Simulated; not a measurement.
**MgTe, response to strain**

The reference is MgTe in the zinc blende structure (space group F-43m, No. 216).

```xyz
2
Lattice="0.0000 3.2196 3.2196 3.2196 0.0000 3.2196 3.2196 3.2196 0.0000" Properties=species:S:1:pos:R:3 pbc="T T T"
Mg     0.0000     0.0000     0.0000
Te     1.6098     1.6098     1.6098
```

Cartesian axes are those of the cell as printed.

Strains are applied to the cell and any free atomic positions relax; under biaxial strain the out-of-plane vector relaxes too.

Level of theory: PBEsol (plane waves to 420 eV, PAW, without spin-orbit coupling).

Notes on the quantities. in-plane stress: mean in-plane stress (compression positive); energy relative to the base: free energy F.

```csv
change,in-plane stress,energy relative to the base,shortest interatomic distance,ratio −ε⊥/ε∥
base,–,0 meV/atom,2.788 Å,–
"biaxial strain −2.50 %, plane normal [001], relaxed out of plane",(withheld),+4.6 meV/atom,2.774 Å,1.32
"biaxial strain −2.00 %, plane normal [001], relaxed out of plane",+0.7 GPa,+2.9 meV/atom,2.777 Å,1.33
"biaxial strain −1.00 %, plane normal [001], relaxed out of plane",+0.3 GPa,+0.7 meV/atom,2.782 Å,1.34
"biaxial strain +0.50 %, plane normal [001], relaxed out of plane",-0.2 GPa,+0.2 meV/atom,2.791 Å,–
"biaxial strain +1.00 %, plane normal [001], relaxed out of plane",-0.3 GPa,+0.7 meV/atom,2.794 Å,1.44
"biaxial strain +1.50 %, plane normal [001], relaxed out of plane",-0.5 GPa,+1.5 meV/atom,2.796 Å,1.44
"biaxial strain +2.00 %, plane normal [001], relaxed out of plane",-0.6 GPa,+2.6 meV/atom,2.799 Å,1.45
"biaxial strain +2.50 %, plane normal [001], relaxed out of plane",(withheld),+4.0 meV/atom,2.802 Å,1.47
"biaxial strain +3.00 %, plane normal [001], relaxed out of plane",-0.9 GPa,+5.7 meV/atom,2.804 Å,1.48
```

Question: Complete the table.

Answer: 
- biaxial strain −2.50 %, plane normal [001], relaxed out of plane, in-plane stress: +0.9 GPa
- biaxial strain +2.50 %, plane normal [001], relaxed out of plane, in-plane stress: -0.7 GPa

No phonon test of stability was made.

The program is a code for electronic structure.
